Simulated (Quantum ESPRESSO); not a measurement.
Quantum ESPRESSO run on LaOF (P4/nmm, 6 atoms in the cell): self-consistent single point.

Method of the run: LDA (PZ), GBRV 1.5 ultrasoft (LDA) pseudopotentials (plane waves; Quantum ESPRESSO).

```xyz
6
Lattice="3.9736 0.0000 0.0000 0.0000 3.9736 0.0000 0.0000 0.0000 5.6773" Properties=species:S:1:pos:R:3 pbc="T T T"
La     1.9868     0.0000     4.0633
La     0.0000     1.9868     1.6140
O      0.0000     0.0000     2.8386
O      1.9868     1.9868     2.8386
F      1.9868     1.9868     0.0000
F      0.0000     0.0000     0.0000
```

Reference input (self-consistent single point, DFT, PBEsol, plane waves, GBRV 1.5 ultrasoft (PBESOL) pseudopotentials): ecutwfc = 40 Ry; ecutrho = 200 Ry; occupations = fixed; potentials = {La: la_pbesol_v1.uspp.F.UPF, O: o_pbesol_v1.2.uspp.F.UPF, F: f_pbesol_v1.4.uspp.F.UPF}; K_POINTS = automatic 8 8 5 0 0 0; nbnd = 28; conv_thr = 1e-10 Ry; mixing_beta = 0.7. This run's input differs from it in these lines:

```diff
@@ -24,5 +24,5 @@
 ATOMIC_SPECIES
-La   138.9055  la_pbesol_v1.uspp.F.UPF
-O     15.9990  o_pbesol_v1.2.uspp.F.UPF
-F     18.9984  f_pbesol_v1.4.uspp.F.UPF
+La   138.9055  la_lda_v1.uspp.F.UPF
+O     15.9990  o_lda_v1.2.uspp.F.UPF
+F     18.9984  f_lda_v1.4.uspp.F.UPF
 ATOMIC_POSITIONS {crystal}
```

Log, with long lists cut:

```
     Self-consistent Calculation

     iteration #  1     ecut=    40.00 Ry     beta= 0.70

     negative rho (up, down):  1.653E-01 0.000E+00

     total energy              =    -366.30892905 Ry
     estimated scf accuracy    <       1.72090304 Ry

     iteration #  2     ecut=    40.00 Ry     beta= 0.70

     negative rho (up, down):  9.315E-02 0.000E+00

     total energy              =    -365.79728567 Ry
     estimated scf accuracy    <       7.13264213 Ry

     iteration #  3     ecut=    40.00 Ry     beta= 0.70

     negative rho (up, down):  1.019E-01 0.000E+00

     total energy              =    -367.21978206 Ry
     estimated scf accuracy    <       0.13341627 Ry

   [... 9 blocks of this kind left out ...]

     iteration # 13     ecut=    40.00 Ry     beta= 0.70

     negative rho (up, down):  1.259E-01 0.000E+00

     total energy              =    -367.23013509 Ry
     estimated scf accuracy    <          1.7E-09 Ry

     iteration # 14     ecut=    40.00 Ry     beta= 0.70

     negative rho (up, down):  1.259E-01 0.000E+00
     End of self-consistent calculation

     highest occupied, lowest unoccupied level (ev):     8.8246   13.5728

!    total energy              =    -367.23013509 Ry
     estimated scf accuracy    <          2.0E-11 Ry

     convergence has been achieved in  14 iterations

     negative rho (up, down):  1.259E-01 0.000E+00

     Forces acting on atoms (cartesian axes, Ry/au):

     atom    1 type  1   force =     0.00000000    0.00000000    0.02346851
     atom    2 type  1   force =     0.00000000    0.00000000   -0.02346851
     atom    3 type  2   force =     0.00000000    0.00000000   -0.00000000
     atom    4 type  2   force =     0.00000000    0.00000000    0.00000000
     atom    5 type  3   force =     0.00000000    0.00000000    0.00000000
     atom    6 type  3   force =     0.00000000    0.00000000    0.00000000

     Total force =     0.033189     Total SCF correction =     0.000003

     negative rho (up, down):  1.259E-01 0.000E+00
          total   stress  (Ry/bohr**3)                   (kbar)     P=       36.02
   0.00025253   0.00000000   0.00000000           37.15        0.00        0.00
   0.00000000   0.00025253   0.00000000            0.00       37.15        0.00
   0.00000000   0.00000000   0.00022960            0.00        0.00       33.77

   JOB DONE.
```

The run converged in 14 iterations. Against the reference run the pressure goes from 7.41 to 3.60 GPa, the largest force goes from 0.575 to 0.603 eV/Å and the gap on the mesh goes from 4.837 to 4.748 eV. The full log also holds: “c_bands:  2 eigenvalues not converged”.

The starting cell comes from a database of computed structures (which also holds hypothetical and non-ambient phases and stackings), without a prior relaxation at this level. Its lattice was rescaled by a random factor within 2.5 % of one. With a pressure of about 4 GPa the cell is away from its equilibrium volume at this level.

Cost on one core of a shared machine: roughly 2 min.
